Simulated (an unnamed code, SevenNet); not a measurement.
For 1T (CdI2-type) CaI₂, the machine-learned potential SevenNet-l3i5 (trained on PBE and PBE+U data) gives:

| Item | Value |
|---|---|
| equilibrium lattice constant a | 4.556 Å |
| lattice parameter c | 7.429 Å |

Task: What does r²SCAN+rVV10 (unnamed code, PAW) give for the same quantities?

Result: 
- lattice constant a: 4.467 Å (decreases by 2.0 %)
- lattice parameter c: 6.974 Å (drops by 6.1 %)

Changes are worked out from the printed values.

Unless a cell is named, each level is at its own relaxed cell (SevenNet-l3i5 44.52, r²SCAN+rVV10 40.18 Å³/atom).

The unnamed code's density-functional and Hartree–Fock values are scalar-relativistic unless marked +SOC, with PAW data made under PBE.
